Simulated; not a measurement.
Cubic perovskite CsCaF3 was calculated with PBEsol (PAW).

Settings: plane-wave cutoff 500 eV, 10×10×10 k mesh, Fermi–Dirac smearing 0.05 eV, scalar-relativistic PAW data made under PBE.

Cell (relaxed at this level):

```xyz
5
Lattice="4.4933 0.0000 0.0000 0.0000 4.4933 0.0000 0.0000 0.0000 4.4933" Properties=species:S:1:pos:R:3 pbc="T T T"
Cs     0.0000     0.0000     0.0000
Ca     2.2466     2.2466     2.2466
F      2.2466     0.0000     2.2466
F      0.0000     2.2466     2.2466
F      2.2466     2.2466     0.0000
```

Predict the band gap.


* **band gap**: 7.10 eV (on the SCF k mesh)

Note: the relaxation could not lower the start's symmetry, so the cell can be a saddle point above a distorted one.

Spin–orbit coupling is not included.

It cost about 70 core-seconds (a rough figure) of CPU time.
